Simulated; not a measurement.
Subject: the reaction energy. Reaction: 4 NiH (rock salt) → Ni3H4 (Pm-3m) + Ni (fcc). Negative: the products are lower in energy.

Ni3H4 (Pm-3m), 7 atoms in the cell; this is a structure built by hand that this text hasn't matched to a measured one; spin state with PBE: no moments, k-point mesh 10×10×10 on the run's own vectors.
```yaml
crystal:
  lattice:
    - [3.59292, 0.00000, 0.00000]
    - [0.00000, 3.59292, 0.00000]
    - [0.00000, 0.00000, 3.59292]
  atoms:
    - { symbol: Ni, position: [0.00000, 0.50000, 0.50000] }
    - { symbol: Ni, position: [0.50000, 0.00000, 0.50000] }
    - { symbol: Ni, position: [0.50000, 0.50000, 0.00000] }
    - { symbol: H, position: [0.50000, 0.00000, 0.00000] }
    - { symbol: H, position: [0.00000, 0.50000, 0.00000] }
    - { symbol: H, position: [0.00000, 0.00000, 0.50000] }
    - { symbol: H, position: [0.50000, 0.50000, 0.50000] }
```

Ni (fcc, Fm-3m), 1 atom in the cell; spin state with PBE: net moment 0.6 μB a cell, k-point mesh 30×30×30 on the run's own vectors. Conventional cell: a = 3.521 Å, b = 3.521 Å, c = 3.521 Å, α = 90.00°, β = 90.00°, γ = 90.00°.

NiH (rock salt, Fm-3m), 2 atoms in the cell; this is a structure built by hand that this text hasn't matched to a measured one; spin state with PBE: no moments, k-point mesh 16×16×16 on the run's own vectors.
```
NiH
1.0
    0.00000     1.86118     1.86118
    1.86118     0.00000     1.86118
    1.86118     1.86118     0.00000
Ni H
1 1
Direct
  0.00000   0.00000   0.00000
  0.50000   0.50000   0.50000
```

Plane-wave PAW calculations with the program, its default PAW set, cutoff 420 eV. The structures are at rest with PBE. Neutral cells; Fermi-Dirac smearing of at most 0.10 eV in the solids, energies taken to zero width. A dispersion term (D3(BJ), or D4 for r2SCAN) was computed beside these levels and is taken off wherever the name lacks it. Static lattices, no vibrational contributions. The structures are the rest points that the relaxations reached, not proven lowest. No search over spin orders was made beyond those shown.

**Question.** What is the computed value (PBE)?

**Answer.** 0.16 eV, for 4 NiH (rock salt) → Ni3H4 (Pm-3m) + Ni (fcc).
